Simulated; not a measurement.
A periodic model of molten La$_{12}$Si$_{12}$O$_{42}$: The frame is taken from the liquid, at a set temperature of 3000 K (mean kinetic temperature of the stretch 3049 K), run with the CHGNet potential and a short-range wall. O atoms were pushed apart under 1.9 Å during the dynamics, to hinder bonds among them. The volume is set by the preparation, not predicted. It is a model cell: composition and starting density were chosen by hand, and all elements were melted together. The stretch lasted under a few ps.

```
La2O7Si2
1.0
   10.03425     0.00000     0.00000
    0.00000    10.03425     0.00000
    0.00000     0.00000    10.03425
La Si O
12 12 42
Direct
  0.01351   0.09168   0.20791
  0.86472   0.96184   0.87742
  0.97178   0.41138   0.06187
  0.68969   0.98726   0.23645
  0.19382   0.09093   0.73840
  0.99093   0.67172   0.27468
  0.89536   0.29475   0.42788
  0.44979   0.83688   0.86447
  0.36733   0.12093   0.17587
  0.37742   0.48306   0.98575
  0.26731   0.38712   0.37040
  0.74823   0.49553   0.80405
  0.71630   0.20733   0.03396
  0.25303   0.81382   0.56276
  0.17206   0.83221   0.01164
  0.40734   0.71656   0.33962
  0.62508   0.54546   0.46799
  0.28627   0.52576   0.66071
  0.75367   0.81156   0.66576
  0.07127   0.42528   0.63473
  0.95999   0.94399   0.53763
  0.68359   0.71592   0.07284
  0.57299   0.23772   0.49051
  0.52750   0.21956   0.80671
  0.30553   0.90118   0.71171
  0.29575   0.63141   0.26527
  0.84269   0.25986   0.16127
  0.66913   0.84225   0.97837
  0.62659   0.40927   0.56162
  0.63818   0.14473   0.89560
  0.33121   0.83915   0.42552
  0.33809   0.32250   0.13635
  0.52888   0.75182   0.21633
  0.15307   0.49339   0.75402
  0.81312   0.06076   0.07194
  0.15464   0.19563   0.33391
  0.47719   0.61680   0.45968
  0.94477   0.33231   0.70667
  0.70673   0.15465   0.43173
  0.55921   0.38204   0.85914
  0.22402   0.36296   0.60529
  0.83179   0.59341   0.01496
  0.96614   0.03068   0.66912
  0.58652   0.60240   0.00051
  0.44621   0.27233   0.42467
  0.75891   0.50738   0.38953
  0.83912   0.85059   0.52518
  0.07749   0.86909   0.11861
  0.30333   0.95030   0.04348
  0.09382   0.13726   0.91388
  0.04636   0.46663   0.48229
  0.09575   0.87131   0.49185
  0.99383   0.45629   0.27359
  0.57225   0.19330   0.13070
  0.23563   0.64370   0.55670
  0.37757   0.16447   0.85699
  0.40545   0.57664   0.76972
  0.79483   0.32637   0.93050
  0.80933   0.74658   0.19109
  0.54671   0.19617   0.64567
  0.11408   0.86697   0.87437
  0.68757   0.66386   0.58406
  0.98885   0.04967   0.41984
  0.27145   0.69063   0.99603
  0.62260   0.92056   0.69813
  0.84195   0.73660   0.77932
```

Computed with PBE, scalar-relativistic without spin-orbit coupling (plane waves to 420 eV, PAW). Sampling: the zone centre alone; Fermi-Dirac width 0.1 eV; no spin polarisation.

**Question.** What static pressure (without the ions' kinetic part) does the frame have on this sampling and cutoff?

**Answer.** 2.61 GPa

**Question.** Give the forces on the atoms.

**Answer.** 
| atom | Fx | Fy | Fz |
|---|---|---|---|
| La1 | 2.12 | -1.25 | -2.54 |
| La2 | 2.20 | -0.22 | -0.61 |
| La3 | -0.57 | 0.35 | -2.72 |
| La4 | -0.83 | -1.51 | 1.07 |
| La5 | -1.76 | 2.37 | 1.61 |
| La6 | 0.16 | 0.33 | 1.44 |
| La7 | -0.97 | 2.23 | 0.16 |
| La8 | 1.07 | -0.89 | 1.55 |
| La9 | -0.96 | -0.73 | -0.81 |
| La10 | 1.33 | 0.97 | -0.01 |
| La11 | -1.59 | 2.08 | -1.93 |
| La12 | -0.88 | 1.46 | -0.83 |
| Si13 | 0.99 | 2.16 | -0.61 |
| Si14 | -2.56 | 0.38 | 0.90 |
| Si15 | 7.77 | -1.41 | -3.32 |
| Si16 | 1.62 | -1.22 | -2.47 |
| Si17 | 3.77 | 1.67 | 3.70 |
| Si18 | 1.52 | 1.28 | 4.03 |
| Si19 | -5.00 | -3.83 | -3.30 |
| Si20 | -3.79 | -2.92 | 2.31 |
| Si21 | 2.80 | 3.13 | -0.08 |
| Si22 | 1.91 | -4.89 | 0.48 |
| Si23 | 6.68 | 1.22 | 6.10 |
| Si24 | -1.44 | 1.93 | 0.63 |
| O25 | -0.44 | -3.55 | -5.82 |
| O26 | -0.95 | -1.08 | 0.44 |
| O27 | -0.87 | 0.16 | 1.61 |
| O28 | -0.19 | 2.00 | 0.70 |
| O29 | -1.28 | -2.12 | -0.90 |
| O30 | 1.61 | -2.18 | 0.52 |
| O31 | 2.35 | 0.67 | -0.88 |
| O32 | -1.44 | 0.93 | 0.77 |
| O33 | -0.28 | 1.68 | 2.15 |
| O34 | -0.98 | 3.53 | 3.30 |
| O35 | -1.62 | -0.71 | -0.29 |
| O36 | 1.28 | 1.12 | -0.75 |
| O37 | -0.37 | -0.38 | -1.92 |
| O38 | 2.15 | 2.26 | -2.93 |
| O39 | -2.51 | 0.19 | -0.48 |
| O40 | -2.01 | -2.71 | -1.11 |
| O41 | 4.01 | -1.13 | -1.70 |
| O42 | 0.90 | -0.31 | 0.32 |
| O43 | -0.71 | -0.26 | 1.21 |
| O44 | -0.78 | 0.89 | 0.43 |
| O45 | -3.93 | -0.46 | -3.85 |
| O46 | -0.08 | 0.39 | -2.10 |
| O47 | -2.62 | -1.33 | -0.29 |
| O48 | -5.31 | 0.52 | 6.67 |
| O49 | 0.37 | -1.02 | -0.39 |
| O50 | -1.27 | 0.57 | 1.60 |
| O51 | -0.21 | 0.88 | 1.92 |
| O52 | 4.36 | -3.56 | 2.38 |
| O53 | 0.81 | -0.42 | -2.31 |
| O54 | 3.40 | -1.04 | 0.14 |
| O55 | 0.45 | 1.21 | 0.91 |
| O56 | 2.14 | 0.89 | -0.55 |
| O57 | -2.07 | -0.43 | -3.42 |
| O58 | 0.07 | -2.38 | 2.64 |
| O59 | -2.99 | 2.69 | 0.12 |
| O60 | -0.31 | -1.15 | 0.61 |
| O61 | -2.24 | 0.55 | -3.04 |
| O62 | -0.10 | 0.40 | 0.96 |
| O63 | -3.50 | 1.07 | -1.28 |
| O64 | -1.41 | 1.41 | 0.11 |
| O65 | 3.28 | -2.47 | 0.27 |
| O66 | -0.30 | 1.99 | -0.54 |
(forces in eV/Å)
